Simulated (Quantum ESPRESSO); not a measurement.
Short convergence ladders for Ni₃Al (Pm-3m, 4 atoms in the cell)

```yaml
crystal:
  lattice:
    - [3.58785, 0.00000, 0.00000]
    - [0.00000, 3.58785, 0.00000]
    - [0.00000, 0.00000, 3.58785]
  atoms:
    - { symbol: Al, position: [0.00000, 0.00000, 0.00000] }
    - { symbol: Ni, position: [0.00000, 0.50000, 0.50000], spin: 0.5 }
    - { symbol: Ni, position: [0.50000, 0.00000, 0.50000], spin: 0.5 }
    - { symbol: Ni, position: [0.50000, 0.50000, 0.00000], spin: 0.5 }
```
(The spins are starting values, not results.)

Base method: PBE, PSlibrary ultrasoft (PBE) pseudopotentials (plane waves; Quantum ESPRESSO 7.5).

Base settings: ecutwfc = 50 Ry; ecutrho = 300 Ry; occupations = smearing; smearing = gaussian; degauss = 0.0073499 Ry; nspin = 2; potentials = {Al: Al.pbe-n-rrkjus_psl.1.0.0.UPF, Ni: Ni.pbe-n-rrkjus_psl.1.0.0.UPF}; K_POINTS = automatic 4 4 4 0 0 0; conv_thr = 1e-10 Ry; mixing_beta = 0.2.

Core times come from one kind of shared machine, to one figure; runs under 30 s give none.

**Zone-centre phonons against the cutoff**

In this ladder: ph.x.tr2_ph = 1e-14; ph.x.fildyn = dyn.G; dynmat.x.fildyn = dyn.G; dynmat.x.asr = crystal. Moved along: ecutrho.

The mesh stays at the base's, so the ladder's end is converged at best in this setting alone.

Frequencies are those of the unrelaxed cell, without the LO-TO term of polar crystals.

Only quantities that move along the ladder and can be compared are tabulated.

These are the values that this program gave, and no reference: phonons of magnets with augmentation charges are unreliable in this version.

| ecutwfc | lowest optical frequency (cm⁻¹) |
|---|---|
| 25 Ry | 211.7 |
| 35 Ry | 209.6 |
| 50 Ry | 209.6 |
| 75 Ry | 209.7 |

Coarsest ecutwfc that holds the lowest optical frequency within 1 cm⁻¹ of the last step, with all finer ones: 35 Ry; the step before is off by 2.0 cm⁻¹.

**Zone-centre phonons against the mesh**

In this ladder: ph.x.tr2_ph = 1e-14; ph.x.fildyn = dyn.G; dynmat.x.fildyn = dyn.G; dynmat.x.asr = crystal.

Frequencies are those of the unrelaxed cell, without the LO-TO term of polar crystals.

Only quantities that move along the ladder and can be compared are tabulated.

These are the values that this program gave, and no reference: phonons of magnets with augmentation charges are unreliable in this version.

| K_POINTS | highest zone-centre frequency (cm⁻¹) | lowest optical frequency (cm⁻¹) | core time / last (rough) |
|---|---|---|---|
| automatic 3 3 3 0 0 0 | 311.6 | 155.0 | 0.2 |
| automatic 5 5 5 0 0 0 | 315.3 | 200.9 | 0.3 |
| automatic 7 7 7 0 0 0 | 315.6 | 195.7 | 0.6 |
| automatic 9 9 9 0 0 0 | 315.0 | 196.0 | 1 |

Coarsest K_POINTS that holds the lowest optical frequency within 2 cm⁻¹ of the last step, with all finer ones: automatic 7 7 7 0 0 0; the step before is off by 4.9 cm⁻¹.

Coarsest K_POINTS that holds the highest zone-centre frequency within 2 cm⁻¹ of the last step, with all finer ones: automatic 5 5 5 0 0 0, at about 0.3 of the last step's time; the step before is off by 3.4 cm⁻¹.

**Zone-centre phonons against the SCF threshold**

In this ladder: ph.x.tr2_ph = 1e-14; ph.x.fildyn = dyn.G; dynmat.x.fildyn = dyn.G; dynmat.x.asr = crystal.

The mesh stays at the base's, so the ladder's end is converged at best in this setting alone.

Frequencies are those of the unrelaxed cell, without the LO-TO term of polar crystals.

Only quantities that move along the ladder and can be compared are tabulated.

These are the values that this program gave, and no reference: phonons of magnets with augmentation charges are unreliable in this version.

```tsv
conv_thr	highest zone-centre frequency (cm⁻¹)	lowest optical frequency (cm⁻¹)	core time / last (rough)
7.3e-05 Ry	263.7	66.3	0.9
7.3e-07 Ry	315.2	206.9	0.9
7.3e-09 Ry	316.6	210.2	1.0
7.3e-13 Ry	316.4	209.7	1
```

Coarsest conv_thr that holds the lowest optical frequency within 10 cm⁻¹ of the last step, with all finer ones: 7.3e-07 Ry; the step before is off by 140 cm⁻¹.

Coarsest conv_thr that holds the highest zone-centre frequency within 2 cm⁻¹ of the last step, with all finer ones: 7.3e-07 Ry; the step before is off by 53 cm⁻¹.

On the base run: the starting cell has typed, rounded lattice constants, without a prior relaxation at this level. Its lattice was rescaled by up to half a per cent. The starting moments vanished: the run ended non-magnetic, which need not be the lowest state. In the base run, with a pressure of about -4 GPa the cell is away from its equilibrium volume at this level. Without a gap this mesh is coarse (it stands for a supercell whose shortest vector is 14 Å).
